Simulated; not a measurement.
# Effect of x(K) = 0.75, 4 atoms, Immm on Li

The parent structure is Li in the bcc (W type) structure (space group Im-3m, No. 229; a = 3.435 Å).

The other end (x = 1) is K in the bcc (W type) structure (space group Im-3m, No. 229): 73.56 Å³/atom, gap zero.

Perturbation: K replaces 75.0 % of the Li, ordered in a cell of 4 atoms (starting symmetry Immm) and fully relaxed.

Method: PBE, spin-orbit coupling left out. Settings: 12×12×12 k-points, 0.05 eV Fermi–Dirac smearing, for the changed cell.

- Volume per atom = 59.17 Å³ (base 20.27 Å³)
- Density = 0.87 g/cm³ (base 0.57 g/cm³)
- Shortest interatomic distance = 3.849 Å (base 2.975 Å)
- Band gap = zero (base zero)
- Mixing energy = +0.10 eV/atom (to 0.01 eV only: unlike meshes or grids)
- Deviation of the volume from the linear (Vegard-type) interpolation = -1.8 %

Final structure:

```xyz
4
Lattice="-2.3667 3.5180 7.1063 2.3667 -3.5180 7.1063 2.3667 3.5180 -7.1063" Properties=species:S:1:pos:R:3 pbc="T T T"
Li     0.0000     0.0000     0.0000
K      0.0000     0.0000     7.1063
K      0.0000     3.5180     4.0709
K      2.3667     0.0000     3.0354
```

These are small ordered cells, not random alloys; other orderings at the same x differ. Whether these cells are dynamically stable was not tested.
